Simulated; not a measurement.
Start of a relaxation of GaAs0.875P0.125 (zinc blende type, (001) cell of 16 atoms) strained to GaAs (held in plane at the lattice of GaAs; the alloy is one fixed pattern in a 16-atom cell, repeated, and so ordered):

```yaml
crystal:
  lattice:
    - [8.12834, 0.00000, 0.00000]
    - [0.00000, 8.12834, 0.00000]
    - [0.00000, 0.00000, 5.69083]
  atoms:
    - { symbol: Ga, position: [0.00000, 0.00000, 0.00000] }
    - { symbol: Ga, position: [0.00000, 0.50000, 0.00000] }
    - { symbol: Ga, position: [0.50000, 0.00000, 0.00000] }
    - { symbol: Ga, position: [0.50000, 0.50000, 0.00000] }
    - { symbol: As, position: [0.25000, 0.00000, 0.25000] }
    - { symbol: As, position: [0.25000, 0.50000, 0.25000] }
    - { symbol: As, position: [0.75000, 0.00000, 0.25000] }
    - { symbol: As, position: [0.75000, 0.50000, 0.25000] }
    - { symbol: Ga, position: [0.25000, 0.25000, 0.50000] }
    - { symbol: Ga, position: [0.25000, 0.75000, 0.50000] }
    - { symbol: Ga, position: [0.75000, 0.25000, 0.50000] }
    - { symbol: Ga, position: [0.75000, 0.75000, 0.50000] }
    - { symbol: As, position: [0.00000, 0.25000, 0.75000] }
    - { symbol: As, position: [0.00000, 0.75000, 0.75000] }
    - { symbol: P, position: [0.50000, 0.25000, 0.75000] }
    - { symbol: As, position: [0.50000, 0.75000, 0.75000] }
```

All values below come from PBE (plane waves to 420 eV, PAW). Scalar-relativistic, without spin–orbit coupling. Its k-point mesh 4×4×6, Fermi–Dirac width 0.01 eV.

Held fixed: cell quantities a, b, angles; free forces relaxed under 0.015 eV/Å.

Problem. What does it relax into, and how much energy is released?

Solution. The energy falls by 0.072 eV, and the end has space group P-4m2, which the start had and the run cannot lower.

```yaml
crystal:
  lattice:
    - [8.12834, 0.00000, 0.00000]
    - [0.00000, 8.12834, 0.00000]
    - [0.00000, 0.00000, 5.68416]
  atoms:
    - { symbol: Ga, position: [0.00000, 0.00139, 0.00208] }
    - { symbol: Ga, position: [0.00000, 0.49861, 0.00208] }
    - { symbol: Ga, position: [0.50000, 0.00599, 0.99341] }
    - { symbol: Ga, position: [0.50000, 0.49401, 0.99341] }
    - { symbol: As, position: [0.25199, 0.00199, 0.25000] }
    - { symbol: As, position: [0.25199, 0.49801, 0.25000] }
    - { symbol: As, position: [0.74801, 0.00199, 0.25000] }
    - { symbol: As, position: [0.74801, 0.49801, 0.25000] }
    - { symbol: Ga, position: [0.25599, 0.25000, 0.50659] }
    - { symbol: Ga, position: [0.25139, 0.75000, 0.49792] }
    - { symbol: Ga, position: [0.74401, 0.25000, 0.50659] }
    - { symbol: Ga, position: [0.74861, 0.75000, 0.49792] }
    - { symbol: As, position: [0.00000, 0.25000, 0.74963] }
    - { symbol: As, position: [0.00000, 0.75000, 0.75000] }
    - { symbol: P, position: [0.50000, 0.25000, 0.75000] }
    - { symbol: As, position: [0.50000, 0.75000, 0.75037] }
```
